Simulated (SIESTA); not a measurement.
Short convergence ladders for TiHg (P4mm, 2 atoms in the cell)

```yaml
crystal:
  lattice:
    - [3.02460, 0.00000, 0.00000]
    - [0.00000, 3.02460, 0.00000]
    - [0.00000, 0.00000, 4.11345]
  atoms:
    - { symbol: Ti, position: [0.50000, 0.50000, 0.51216], spin: 1.0 }
    - { symbol: Hg, position: [0.00000, 0.00000, 0.00000] }
```
(The spins are starting values, not results.)

Base method: GGA PBEsol, numerical atomic orbitals DZP, PseudoDojo PBEsol standard norm-conserving potentials (rewritten from UPF to PSML) in SIESTA 5.4.2.

Base settings: XC.functional = GGA; XC.authors = PBEsol; potentials = PseudoDojo PBEsol standard; PAO.BasisSize = DZP; PAO.EnergyShift = 0.01 Ry; MeshCutoff = 350 Ry; kgrid.MonkhorstPack = 5 5 4; OccupationFunction = FD; ElectronicTemperature = 1160.45 K; Spin = polarized.

**The k-point mesh at a smearing width of 0.05 eV**

In this ladder: ElectronicTemperature = 580.23 K.

The second cell is the first with its lattice scaled by 0.98.

Only quantities that move along the ladder and can be compared are tabulated.

The net moment depends on both the width and the mesh: on the base run's 5 5 4 mesh it is 0.147 μB/atom at this width against 0.06 μB/atom in the base run, and on the finest mesh it ends at 0.43 μB/atom.

The magnetic state is not the same in all runs (site moments differ, or a search went on to a lower state), so steps between rows are not convergence errors alone.

| kgrid.MonkhorstPack | free energy less the last step's (meV/atom) | energy of the compressed cell less the first (meV/atom) | pressure (GPa) | largest difference of a force vector from the last step's (eV/Å) | net moment (μB/atom) |
|---|---|---|---|---|---|
| 5 5 4 | -8.08 | -57.48 | -11.17 | 0.026 | 0.147 |
| 6 6 4 | 13.77 | -46.55 | -9.89 | 0.020 | 0.490 |
| 8 8 6 | -7.31 | -52.67 | -10.59 | 0.001 | 0.366 |
| 12 12 9 | 0.00 | -50.44 | -10.28 | 0.003 | 0.424 |
| 14 14 11 | -0.43 | -52.08 | -10.38 | 0.001 | 0.407 |
| 21 21 16 | 0.00 | -51.33 | -10.27 | 0.000 | 0.426 |

Coarsest kgrid.MonkhorstPack that holds the net moment within 0.05 μB/atom of the last step, with all finer ones: 12 12 9; the step before is off by 0.060 μB/atom.

Coarsest kgrid.MonkhorstPack that holds the energy of the compressed cell less the first within 2 meV/atom of the last step, with all finer ones: 8 8 6; the step before is off by 4.8 meV/atom.

Coarsest kgrid.MonkhorstPack that holds the free energy within 1 meV/atom of the last step, with all finer ones: 12 12 9; the step before is off by 7.3 meV/atom.

**The width of Gaussian smearing**

In this ladder: kgrid.MonkhorstPack = 8 8 7; OccupationFunction = MP; OccupationMPOrder = 0.

Narrow widths need finer meshes than wide ones, so the last steps can hold mesh noise.

Only quantities that move along the ladder and can be compared are tabulated; pressure and forces are left out, as mesh noise rules them at narrow widths.

The magnetic state is not the same in all runs (site moments differ, or a search went on to a lower state), so steps between rows are not convergence errors alone.

```csv
ElectronicTemperature,free energy less the last step's (meV/atom),net moment (μB/atom)
11604.5 K,-264.88,0.000
5802.26 K,-62.06,0.001
3481.36 K,-17.13,0.290
2320.9 K,-5.77,0.348
1160.45 K,0.00,0.371
```

Widest ElectronicTemperature that holds the net moment within 0.05 μB/atom of the last step, with all finer ones: 2320.9 K; the step before is off by 0.081 μB/atom.

Widest ElectronicTemperature that holds the free energy within 5 meV/atom: not settled: the last two steps still differ by 5.8 meV/atom, over half the tolerance, so the ladder does not show it.

**The setting dm tolerance**

The mesh stays at the base's, so the ladder's end is converged at best in this setting alone.

Only quantities that move along the ladder and can be compared are tabulated.

| SCF.DM.Tolerance | net moment (μB/atom) |
|---|---|
| 1.0E-02 | 0.084 |
| 1.0E-03 | 0.057 |
| 1.0E-04 | 0.057 |
| 1.0E-05 | 0.054 |
| 1.0E-06 | 0.053 |
| 1.0E-07 | 0.053 |

Coarsest SCF.DM.Tolerance that holds the net moment within 0.01 μB/atom of the last step, with all finer ones: 1.0E-03; the step before is off by 0.031 μB/atom.

SIESTA closes its loop only when its criterion on the Hamiltonian is met as well.

On the base run: the starting cell comes from a database of computed structures (which also holds hypothetical and non-ambient phases and stackings), without a prior relaxation at this level. Its lattice was rescaled by up to half a per cent. One atom was moved a little off its site on purpose. The moments shrank to a small part of their start, a low-spin state that need not be the lowest. Values carry the incompleteness of an atom-centred basis. In the base run, with a pressure of about -11 GPa the cell is away from its equilibrium volume at this level. Without a gap this mesh is coarse (it stands for a supercell whose shortest vector is 15 Å).

Left out of this page: 2 runs of the series outside the window shown, repeating another row's setting, or not comparable; 1 run of the series failed or unconverged.
